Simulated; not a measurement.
**SnTe, response to strain**

Take SnTe in the rock salt structure (space group Fm-3m, No. 225; a = 6.4093 Å) as the base.

Strains are applied to the cell and any free atomic positions relax.

Method: PBE (PAW; 420 eV plane waves; no spin-orbit coupling).

Notes on the quantities. energy relative to the base: free energy F.

```tsv
variant	volume per atom	pressure	band gap	energy relative to the base
base	32.91 Å³	0.0 GPa	0.05 eV	0 meV/atom
isotropic strain −1.00 %	31.93 Å³	1.3 GPa	zero	+3.9 meV/atom
isotropic strain −0.50 %	32.42 Å³	0.6 GPa	zero	+1.0 meV/atom
isotropic strain +0.50 %	33.41 Å³	-0.58 GPa	0.09 eV	+0.9 meV/atom
isotropic strain +1.00 %	33.91 Å³	-1.13 GPa	0.13 eV	+3.6 meV/atom
isotropic strain +1.50 %	34.41 Å³	-1.63 GPa	0.17 eV	+8.0 meV/atom
isotropic strain +2.00 %	34.92 Å³	-2.11 GPa	0.21 eV	+14 meV/atom
isotropic strain +2.50 %	35.44 Å³	-2.54 GPa	0.24 eV	+21 meV/atom
isotropic strain +3.00 %	35.96 Å³	-2.95 GPa	0.28 eV	+30 meV/atom
```

Spin-orbit coupling, missing from the scalar runs, can matter with Te. Stability against distortions was not tested. All final runs are without spin polarisation. Gaps under 0.05 eV, about the width of the smearing, are given as zero. The zero or small gap of SnTe can change with the level of theory.
